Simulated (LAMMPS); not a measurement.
One test with several potentials: a graphene sheet along its zigzag direction (stresses and fluxes for a thickness of 3.35 Å), pulled at 3e+09 /s and 300 K to an engineering strain of 0.4.

Models:
- BNC.tersoff: classical MD, pair style tersoff, file BNC.tersoff (LAMMPS); Kinaci, Haskins, Sevik and Cagin,  Phys Rev B, 86, 115410 (2012)
- C.lcbop: classical MD, pair style lcbop, file C.lcbop (LAMMPS); Los and Fasolino, Phys Rev B 68, 024107 (2003)
- CH.rebo: classical MD, pair style rebo, file CH.rebo (LAMMPS)
- SiC_Erhart-Albe.tersoff: classical MD, pair style tersoff, file SiC_Erhart-Albe.tersoff (LAMMPS); Erhart and Albe, Phys Rev B, 71, 035211 (2005)

```
potential                Young's modulus  first peak stress  strain there
-----------------------  ---------------  -----------------  ------------
C.lcbop                          830 GPa                  -             -
CH.rebo                          790 GPa            230 GPa          0.39
BNC.tersoff                      970 GPa                  -             -
SiC_Erhart-Albe.tersoff          940 GPa            177 GPa          0.38
```

A dash means that the stress had not peaked by the end of the pull.

Caution: the potential's cutoff function between first and second neighbours stiffens stretched bonds, which raises strength and failure strain.

Caution: nuclei are classical, which matters for such light atoms.
